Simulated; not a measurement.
Functionals compared on a constructed model of the (000-1) surface of wurtzite AlN (in the relaxation 3 Mg–N bonds formed), N-terminated, 2x2 Mg adatom at T4 (bottom of the slab: 3 H on 4 bottom sites), in the program (plane waves, PAW). The structure was relaxed with PBE; the other rows are single points on it. Cutoff 420 eV (500 eV for r2SCAN).

Model: 44-atom slab, 14.3 Å thick at the start with caps and adatoms, 4x4x1 mesh, Fermi-Dirac 0.025 eV, dipole correction, 8 atoms held, the rest relaxed; start symmetry kept, larger cells not searched; spin-polarised, ending with about 1.0 μB a cell, a value that depends on the mesh; orders that need a larger cell were not tried, no spin-orbit, no U. The slab shows no gap on its mesh. It is one candidate, not shown to be the stable structure of the face. These notes are the PBE run's. r2SCAN: The program's check for a lower electronic state was not made.

```
functional  work function of the top face (eV)          rough cost of the single point
----------  ----------------------------------  --------------------------------------
PBE                                       2.82                                       –
r2SCAN                                    2.37  about 15 core-minutes (a rough figure)
```

The program is a code for electronic structure.
